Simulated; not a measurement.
Take PbSe in the rock salt structure (space group Fm-3m, No. 225; a = 6.218 Å) as the base.

It is then changed as follows: cell and atoms relaxed at a pressure of 2.1 GPa.

Levels (PAW): PBE (420 eV, spin-orbit coupling left out); r2SCAN (500 eV, no spin-orbit coupling); HSE06 (420 eV, no spin-orbit coupling); PBE+SOC (420 eV, with spin-orbit coupling).

One geometry, relaxed with PBE, under each level:

| level | band gap | lowest conduction level above the VBM at special points | electron mass | hole mass | pressure |
|---|---|---|---|---|---|
| PBE | 0.30 eV | L 0.30 eV; W 1.89 eV; K 3.39 eV; U 3.39 eV | 0.11 mₑ along k, 0.12 mₑ across (at L) | 0.13 mₑ along k, 0.10 mₑ across (at L) | 2.10 GPa |
| r2SCAN | 0.59 eV | L 0.59 eV; W 2.16 eV; K 3.69 eV; U 3.69 eV | 0.17 mₑ along k, 0.13 mₑ across (at L) | 0.21 mₑ along k, 0.10 mₑ across (at L) | 1.18 GPa |
| HSE06 | 0.71 eV | L 0.71 eV; W 2.40 eV; K 3.97 eV; Γ 5.45 eV | – | – | – |
| PBE+SOC | 0.19 eV | L 0.19 eV; W 1.84 eV; K 3.15 eV; U 3.15 eV | 0.15 mₑ along k, 0.17 mₑ across (at L) | 0.17 mₑ along k, 0.20 mₑ across (at L) | 1.75 GPa |

Single points use the geometry relaxed with PBE. Their cutoffs differ, which shifts pressures a little. HSE06 gaps are upper bounds (no full band path). The spin-orbit shifts are approximate. With spin-orbit coupling, PBE most likely swaps the order of the two band edges at L, a known failure for lead selenide: the 0.19 eV is then an inverted gap, which has closed and reopened, and the shift is larger than the two gaps' difference suggests. Spin-orbit coupling, missing from the scalar runs, can matter with Pb. Load acts through the strain it causes; cell and atoms are relaxed under it. Masses are band curvatures over ±0.01 Å⁻¹ around the edge. Along k means along the line from Γ to the band edge. Whether these cells are dynamically stable was not tested. A zero or small gap of PbSe under pressure 2.1 GPa can be the functional's error rather than a property of the material.
